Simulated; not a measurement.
The reference is a 12-atom supercell of Rh in the fcc (Cu type) structure (space group Fm-3m, No. 225; a = 3.8301 Å) at its relaxed geometry.

The values are results of PBE (PAW; 420 eV plane waves; no spin-orbit coupling), not measurements.

Base values:

| Quantity | Result |
|---|---|
| Mean distance from the defect site to its nearest host atoms | 2.71 Å |

Now apply this change: one Rh atom is replaced by As, atoms relaxed at fixed cell, starting from a slightly rattled geometry.

Tabulated Pauling electronegativity and covalent radius: Rh 2.28, 1.42 Å; As 2.18, 1.19 Å.

Problem. What happens to the mean distance from the defect site to its nearest host atoms and largest displacement of a host atom from its site in the perfect cell?

Solution. The mean distance from the defect site to its nearest host atoms stays 2.71 Å; the largest displacement of a host atom from its site in the perfect cell comes out as 0.02 Å.

In so small a cell the defect repeats every few ångströms: this is an ordered compound, not a dilute defect. The final runs are not spin-polarised. The defect cell is not spin-polarised.
